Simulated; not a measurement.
Consider Rh in the fcc (Cu type) structure (space group Fm-3m, No. 225; a = 3.832 Å; relaxed with 0.1 eV smearing). Axes: x, y, z lie along the cube axes.

Calculations: Kohn–Sham DFT with the PBE functional, run with PAW and 420 eV plane waves, without spin-orbit coupling.

Strains are applied to the cell and any free atomic positions relax; under biaxial strain the out-of-plane vector relaxes too.

One change was made to it. Results:

```json
[
 {"quantity": "volume per atom", "base": "14.07 Å³", "after": "14.33 Å³"},
 {"quantity": "energy relative to the base (free energy F)", "base": "0 meV/atom", "after": "+7.3 meV/atom"}
]
```

Q: Which of these changes matches the shifts?
A. biaxial strain +0.83 %, plane normal [111], relaxed out of plane
B. biaxial strain +2.50 %, plane normal [111], relaxed out of plane
C. biaxial strain +1.25 %, plane normal [111], relaxed out of plane

A: C, biaxial strain +1.25 %, plane normal [111], relaxed out of plane. For comparison, the energy relative to the base in the other runs: biaxial strain +0.83 %, plane normal [111], relaxed out of plane gives +3.3 meV/atom; biaxial strain +2.50 %, plane normal [111], relaxed out of plane gives +28 meV/atom.

Whether these cells are dynamically stable was not tested. All final runs are without spin polarisation. Rh lies near a magnetic instability that expansion can trigger; it was not tested.
